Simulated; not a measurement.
Cost and result by functional for the adsorption energy of OH on the 1x1 (001) surface of C54 TiSi2 (cut with top plane 2 Si + Ti), one in a 1x1 cell, started at the site 'hollow Si-Si-Ti', in the program (plane waves, PAW). Single points on the PBE structure, on one kind of machine; costs are rough ratios of the slab run's core time (references not counted) to the cheapest single point. r2SCAN's cost holds its higher cutoff (500 against 420 eV). Differences are taken against r2SCAN for comparison alone: no measured value is at hand, so the table doesn't rank accuracy.

Host crystal: C54 TiSi2, a metal or without a clear band gap (PBE).

Model: 14-atom slab, 6.4 Å thick at the start under the adsorbate (thin: gaps and levels are the slab's own), 8x8x1 mesh, Fermi-Dirac 0.1 eV, dipole correction, 6 atoms held, the rest relaxed; no symmetry held; no spin, no spin-orbit, no U, no dispersion correction. At the end it is bonded to Ti. In PBE it is, or lies within 0.03 eV of, the lowest of the starts that converged. These notes are the PBE run's. Adsorption energies are against H2O(g) − ½ H2(g). A negative adsorption energy means that the adsorbate is more stable on the surface than in its reference.

```tsv
functional	relative cost	adsorption energy (eV)	less r2SCAN (eV)
RPBE	1	-1.05	0.31
r2SCAN	2	-1.36	0.00
PBE (the relaxed run's value)	–	-1.17	0.20
```

The values span 0.31 eV, while the single points' costs differ by a factor of roughly 2. Differences are of unrounded values.

The program is a code for electronic structure.
